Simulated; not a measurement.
Structure of amorphous Si24O47 (periodic cell):

```xyz
71
Lattice="10.7019 -0.3507 0.1646 -0.3507 9.9963 -0.0360 0.1646 -0.0360 10.2959" Properties=species:S:1:pos:R:3 pbc="T T T"
Si     4.5722     5.0619     1.7614
Si     9.5264     3.6197     0.9526
Si     9.1771     9.1201    10.1946
Si    10.1006    -0.1203     5.6324
Si     8.3396     8.9765     3.0002
Si     2.9499     4.3334     7.0157
Si     4.2316    -0.0869     7.8385
Si     5.8012     7.3153     3.5704
Si     2.3409     7.1901     0.5431
Si     6.4127     6.7158     6.5461
Si     6.6429     0.3864     9.8622
Si     1.3777     2.6063     4.8445
Si     8.2271     2.3095     5.8962
Si     5.0974     2.3640     6.0723
Si     6.6659     3.3248     0.5457
Si     8.0749     1.9228     2.7063
Si     4.3218     9.4199     1.8243
Si     3.7599     7.0187     7.7725
Si     3.9870     2.2578     3.2140
Si     1.5796     0.8987     9.3473
Si     1.4322     3.2233     9.3771
Si     8.8581     5.0798     6.3333
Si     9.7799     4.0588     3.8153
Si     9.0639     7.6712     7.5844
O      3.3910     5.9777     1.2370
O      6.8135     2.7115     2.0957
O      0.3615    -0.0085     9.8900
O      5.6469     7.1169     5.1804
O      0.6344     1.2703     5.3976
O      9.6097     6.1366     7.2986
O      5.6627    -0.1019     8.6506
O      7.5597     7.8220     6.9566
O      9.0950     3.4692     6.6462
O      2.9741     5.9394     6.7909
O      5.6675     9.6580     0.8837
O      2.5156     2.0581     3.8681
O      9.6249     4.5772     2.2970
O      2.8780     0.1584     8.7338
O      4.2759     0.9473     2.3223
O      2.4981     4.1347     8.5816
O      9.9760     8.7965     6.8015
O      8.2746     0.0997     9.7420
O      0.2643     4.0888    10.1195
O      0.8718     2.0420     8.3426
O      4.8409     8.5391     3.1147
O      8.1512     3.9208     0.1361
O      8.8950     8.8106     1.4877
O      4.3442     1.0817     6.7077
O      7.2529     5.3127     6.3190
O      8.7836     0.8144     5.9935
O      4.0093     3.6837     2.4535
O      5.5781     4.5071     0.5528
O      5.3505     6.5523     7.7474
O      7.3742     7.7296     3.3208
O      9.0781     7.8249     9.1982
O      5.0534     2.3295     4.4570
O      1.9154     2.1312     0.1207
O      9.3535     2.1197     1.6954
O      7.8441     0.4108     3.1497
O      6.4623     2.0263     9.8883
O      3.1297     8.6765     1.0682
O      9.4714     5.2722     4.8157
O      5.5191     5.8938     2.8325
O      3.6840     8.4915     7.0406
O      9.4982     9.1231     4.1590
O      0.3759     3.5322     3.9273
O      6.7098     2.3471     6.3762
O      8.4852     2.8137     4.1667
O      3.2116     7.1005     9.2529
O      4.4357     3.7032     6.7217
O      1.8888     3.5951     6.0209
```

The numbers are results of PBE, scalar-relativistic without spin-orbit coupling (plane waves to 420 eV, PAW), not measurements. The usual formal charges leave 2 electrons over, so the level spacing at the Fermi energy parts defect or band states and needn't be the band gap.

It comes from a melt-quench run on a machine-learned potential (CHGNet), relaxed afterwards by DFT. O atoms were pushed apart under 1.9 Å during the dynamics, to hinder bonds among them. The hot cell started wider than the set density and was brought back towards it in steps. It is the lowest in DFT energy of 2 quenches. It is a model cell: composition and starting density were chosen by hand, and all elements were melted together. No dispersion term was used. A short ab initio anneal came between quench and relaxation. Its density started from a set value of 2.30 and ended at 2.15 g/cm³. The simulated quench (nominally 290 K/ps over its main leg) is rapid and tends to freeze in more defects than a deposited or slowly cooled glass has. One small periodic cell is one sample of the glass; other quenches scatter about these values. Volume and shape were free in the relaxation. On a 2×2×2 Γ-centred mesh force components of up to 0.26 eV/Å stay, since the relaxation ran on the zone centre alone.

Neighbours within Si-Si 2.60 Å, Si-O 1.98 Å, O-O 1.58 Å count as bonded. Two cations that share two anions don't count as bonded, nor two that share one unless they lie closer than Si-Si 2.38 Å.

**Question.** Give the coordination numbers, mean bond lengths and angles.

**Answer.** 
```
Quantity                                                         Result
---------------------------------  ------------------------------------
Mean coordination of Si by anions            3.96 (1 with 3, 23 with 4)
Mean coordination of O                       2.02 (46 with 2, 1 with 3)
Mean Si-O bond                     1.642 Å (spread 0.042 Å, 95 counted)
Bond angle at Si                               mean 109.2°, spread 4.9°
Bond angle at O                               mean 138.3°, spread 17.6°
```

**Question.** Which atoms depart from the most common coordination of their element?

**Answer.** Si9 has 3 (O69 1.74 Å, O25 1.75 Å, O61 1.76 Å); O68 has 3 (Si16 1.76 Å, Si13 1.82 Å, Si23 1.83 Å).

**Question.** List the pairs of like atoms that count as bonded by the rules above.

**Answer.** There are none by these rules.
